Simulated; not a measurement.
## (SiC)18/(AlN)2 zinc blende (110) superlattice on SiC (AlN held in this type, which need not be the stable form)

A (110) superlattice of 18 layers of SiC and 2 of AlN (both in the zinc blende type), in-plane lattice that of SiC; the cell holds Si18C18Al2N2 (AlN held in this type, which need not be the stable form).

Level of theory: PBE (plane waves to 420 eV, PAW). Spin–orbit coupling is left out; PBE gaps are too small against experiment. Its k-point mesh 8×6×1, Fermi–Dirac width 0.01 eV.

| Quantity | Result |
|---|---|
| period | 30.98 Å |
| in-plane lattice vector | 3.097 Å |
| strain of bulk AlN held on this lattice, in plane and along the normal | -0.53 %, then +0.26 % |
| PBE gap of the superlattice over the mesh and listed points off it | 1.38 eV |

```yaml
crystal:
  lattice:
    - [3.09705, 0.00000, 0.00000]
    - [0.00000, 4.37979, 0.00000]
    - [0.00000, 0.00000, 30.98472]
  atoms:
    - { symbol: Si, position: [0.00000, 0.00620, 0.00047] }
    - { symbol: C, position: [0.50000, 0.24523, 0.00050] }
    - { symbol: Si, position: [0.50000, 0.49605, 0.04993] }
    - { symbol: C, position: [0.00000, 0.74606, 0.04943] }
    - { symbol: Si, position: [0.00000, 0.99666, 0.09974] }
    - { symbol: C, position: [0.50000, 0.24678, 0.09999] }
    - { symbol: Si, position: [0.50000, 0.49634, 0.14986] }
    - { symbol: C, position: [0.00000, 0.74641, 0.14972] }
    - { symbol: Si, position: [0.00000, 0.99658, 0.19975] }
    - { symbol: C, position: [0.50000, 0.24654, 0.19983] }
    - { symbol: Si, position: [0.50000, 0.49649, 0.24978] }
    - { symbol: C, position: [0.00000, 0.74650, 0.24973] }
    - { symbol: Si, position: [0.00000, 0.99654, 0.29972] }
    - { symbol: C, position: [0.50000, 0.24652, 0.29975] }
    - { symbol: Si, position: [0.50000, 0.49652, 0.34971] }
    - { symbol: C, position: [0.00000, 0.74652, 0.34970] }
    - { symbol: Si, position: [0.00000, 0.99653, 0.39968] }
    - { symbol: C, position: [0.50000, 0.24652, 0.39969] }
    - { symbol: Si, position: [0.50000, 0.49653, 0.44966] }
    - { symbol: C, position: [0.00000, 0.74652, 0.44965] }
    - { symbol: Si, position: [0.00000, 0.99652, 0.49963] }
    - { symbol: C, position: [0.50000, 0.24652, 0.49964] }
    - { symbol: Si, position: [0.50000, 0.49654, 0.54962] }
    - { symbol: C, position: [0.00000, 0.74652, 0.54959] }
    - { symbol: Si, position: [0.00000, 0.99649, 0.59956] }
    - { symbol: C, position: [0.50000, 0.24650, 0.59961] }
    - { symbol: Si, position: [0.50000, 0.49658, 0.64959] }
    - { symbol: C, position: [0.00000, 0.74654, 0.64951] }
    - { symbol: Si, position: [0.00000, 0.99634, 0.69948] }
    - { symbol: C, position: [0.50000, 0.24641, 0.69962] }
    - { symbol: Si, position: [0.50000, 0.49666, 0.74960] }
    - { symbol: C, position: [0.00000, 0.74678, 0.74935] }
    - { symbol: Si, position: [0.00000, 0.99605, 0.79941] }
    - { symbol: C, position: [0.50000, 0.24606, 0.79991] }
    - { symbol: Si, position: [0.50000, 0.50620, 0.84887] }
    - { symbol: C, position: [0.00000, 0.74523, 0.84884] }
    - { symbol: Al, position: [0.00000, 0.02265, 0.89926] }
    - { symbol: N, position: [0.50000, 0.28235, 0.89827] }
    - { symbol: Al, position: [0.50000, 0.52265, 0.95008] }
    - { symbol: N, position: [0.00000, 0.78235, 0.95107] }
```
